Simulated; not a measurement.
Cell of fcc Al (0 0 1) on Ge0.875Sn0.125, ordered (0 0 1) (film strained to the substrate, started from cuts of the bulks and a machine-learned relaxation), relaxed at this level with a, b, gamma of the cell held:

```yaml
crystal:
  lattice:
    - [5.88256, 0.00004, -0.00529]
    - [0.00004, 5.88256, -0.00529]
    - [1.44076, 1.44076, 28.42029]
  atoms:
    - { symbol: Sn, position: [0.39205, 0.89205, 0.08248] }
    - { symbol: Ge, position: [0.89163, 0.39163, 0.08493] }
    - { symbol: Ge, position: [0.63599, 0.61995, 0.13763] }
    - { symbol: Ge, position: [0.11995, 0.13599, 0.13763] }
    - { symbol: Ge, position: [0.14184, 0.64184, 0.02456] }
    - { symbol: Ge, position: [0.67002, 0.17002, 0.02465] }
    - { symbol: Sn, position: [0.34136, 0.84136, 0.29120] }
    - { symbol: Ge, position: [0.84124, 0.34124, 0.29140] }
    - { symbol: Ge, position: [0.58812, 0.57013, 0.34459] }
    - { symbol: Ge, position: [0.07013, 0.08812, 0.34459] }
    - { symbol: Ge, position: [0.86592, 0.86570, 0.18789] }
    - { symbol: Ge, position: [0.36570, 0.36592, 0.18789] }
    - { symbol: Ge, position: [0.09451, 0.59451, 0.23780] }
    - { symbol: Ge, position: [0.61360, 0.11360, 0.23772] }
    - { symbol: Sn, position: [0.29116, 0.79116, 0.49993] }
    - { symbol: Ge, position: [0.79172, 0.29172, 0.49774] }
    - { symbol: Ge, position: [0.54144, 0.51419, 0.55782] }
    - { symbol: Ge, position: [0.01419, 0.04144, 0.55782] }
    - { symbol: Ge, position: [0.81725, 0.81714, 0.39465] }
    - { symbol: Ge, position: [0.31714, 0.31725, 0.39465] }
    - { symbol: Ge, position: [0.04634, 0.54634, 0.44470] }
    - { symbol: Ge, position: [0.56248, 0.06248, 0.44467] }
    - { symbol: Al, position: [0.99006, 0.49006, 0.68713] }
    - { symbol: Al, position: [0.48866, 0.49075, 0.69005] }
    - { symbol: Al, position: [0.99075, 0.98866, 0.69005] }
    - { symbol: Al, position: [0.48820, 0.98820, 0.68737] }
    - { symbol: Al, position: [0.76152, 0.76117, 0.61692] }
    - { symbol: Al, position: [0.25751, 0.75751, 0.62144] }
    - { symbol: Al, position: [0.75521, 0.25521, 0.62371] }
    - { symbol: Al, position: [0.26117, 0.26152, 0.61692] }
    - { symbol: Al, position: [0.95504, 0.45504, 0.82495] }
    - { symbol: Al, position: [0.45555, 0.45473, 0.82497] }
    - { symbol: Al, position: [0.95473, 0.95555, 0.82497] }
    - { symbol: Al, position: [0.45588, 0.95588, 0.82473] }
    - { symbol: Al, position: [0.72285, 0.72249, 0.75759] }
    - { symbol: Al, position: [0.22148, 0.72148, 0.75733] }
    - { symbol: Al, position: [0.72258, 0.22258, 0.75699] }
    - { symbol: Al, position: [0.22249, 0.22285, 0.75759] }
    - { symbol: Al, position: [0.92151, 0.42151, 0.95858] }
    - { symbol: Al, position: [0.41937, 0.41944, 0.96578] }
    - { symbol: Al, position: [0.91944, 0.91937, 0.96578] }
    - { symbol: Al, position: [0.42085, 0.92085, 0.96123] }
    - { symbol: Al, position: [0.68666, 0.68884, 0.89512] }
    - { symbol: Al, position: [0.18998, 0.68998, 0.89192] }
    - { symbol: Al, position: [0.68708, 0.18708, 0.89210] }
    - { symbol: Al, position: [0.18884, 0.18666, 0.89512] }
```

Computed with PBE (plane waves to 420 eV, PAW). No spin–orbit coupling; the runs are not spin-polarised. Its k-point mesh 5×5×1, Fermi–Dirac width 0.05 eV.

### Question
Give the plane-averaged electrostatic potential energy of an electron along the normal (the smooth PAW potential), about its mean over the cell.

### Answer
```
z (Å)   V (eV)
------  ------
0.000     1.32
0.444     0.24
0.888     0.18
1.480     2.11
1.924     1.81
2.369     1.70
2.813     1.09
3.405     0.70
3.849    -0.36
4.293     0.28
4.737     0.65
5.329    -0.45
5.773     0.33
6.218     0.51
6.662    -0.41
7.254     0.56
7.698     1.06
8.142     1.50
8.586     1.28
9.178     0.72
9.622    -0.29
10.066   -0.08
10.511    0.61
10.955   -0.10
11.547    0.08
11.991    0.63
12.435   -0.19
12.879   -0.06
13.471    1.04
13.915    1.30
14.359    1.77
14.804    1.92
15.396    1.13
15.840   -0.10
16.284    0.75
16.728    1.09
17.320   -2.04
17.764   -2.13
18.208   -0.79
18.653    1.09
19.097   -1.48
19.689   -2.08
20.133   -1.06
20.577    1.18
21.021   -1.34
21.613   -2.03
22.057   -1.23
22.501    1.00
22.946   -1.37
23.538   -2.05
23.982   -1.20
24.426    1.17
24.870   -1.22
25.462   -2.09
25.906   -1.32
26.350    1.19
26.794   -0.91
27.387   -2.20
27.831   -1.56
28.275    1.14
```
